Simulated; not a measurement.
How the band gap of HfSeS (P3m1, No. 156, 3 atoms in the cell; start mp-1224282) moves with the method

No measured value is used here.

```tsv
level (code)	value (eV)	cell (Å³/atom)
LDA	0.30	22.01
PBEsol+SOC	0.33 (indirect)	22.96
dielectric-dependent PBEsol hybrid	?	22.96
HSE06+SOC	1.09 (indirect)	22.96
PBE0	1.88	22.96
```

Question: What belongs in the gaps?

Answer: 
- dielectric-dependent PBEsol hybrid, value (eV): 0.90

Computed values are for a static lattice. Spin–orbit coupling is included only where a level's name says +SOC; with heavier elements it mostly lowers gaps and can invert bands.  The dielectric-dependent PBEsol hybrid took an exact-exchange fraction of 0.087 (1/ε∞ as computed). Values are at the PBE-D3(BJ) cell; LDA at the level's own relaxed cell. Cutoffs and k meshes differ between the levels. The program's density-functional and Hartree–Fock values are scalar-relativistic unless marked +SOC, with PAW data made under PBE.

A start named mp-… is a Materials Project structure, which need not be a measured phase.
